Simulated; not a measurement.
## Lattice parameter a of ZrTeSe (P4/nmm, No. 129, 6 atoms in the cell; start mp-1120787) at several levels of theory

No measured value is used here. LDA and PBEsol relaxed to a denser cell with a longer c (about 7.5 Å) than PBE (7.25 Å). So large a jump in a suggests two different minima of the same symmetry, not just the usual shift between functionals. r²SCAN ended in a cell shaped like PBE's.

```csv
level (code),value (Å)
LDA,4.280
PBE,4.600
PBEsol,4.319
r²SCAN,(withheld)
```

Question: Fill in the missing entries.

Answer: 
- r²SCAN, value (Å): 4.607

At every level the cell kept the start's symmetry, so it can be a saddle point above a distorted one. Cutoffs differ between the levels. The program's density-functional and Hartree–Fock values are scalar-relativistic unless marked +SOC, with PAW data made under PBE.

A start named mp-… is a Materials Project structure, which need not be a measured phase.
